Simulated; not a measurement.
Surface energy of the (31-41) surface of hcp Os in its 1x1 cell, outermost plane spacing 0.11 Å in the ideal cut, worked from total energies, which count from the potentials' own zero.

Calculation: PBE (plane waves to 420 eV, PAW).

Slab: 34 atoms, 10.6 Å thick at the start; k 7x5x1, smearing 0.1 eV, dipole-corrected; all atoms relaxed; held to the start's symmetry, so lower structures may exist; no spin, no spin-orbit, no U.

```tsv
quantity	value
slab, Os34	-387053.5497 eV
bulk cell, Os2, on the slab's in-plane mesh	-22769.0967 eV
area of one face	43.660 Å²
```

**Question.** What surface energy follows, as the mean over the slab's two faces?

**Answer.** the slab holds N = 17 bulk cells, so E(slab) − N·E(bulk) = 21.094 eV. Divided by 2A = 87.32 Å² this is 241.6 meV/Å², and with 1 eV/Å² = 16.02 J/m², γ = 3.87 J/m².
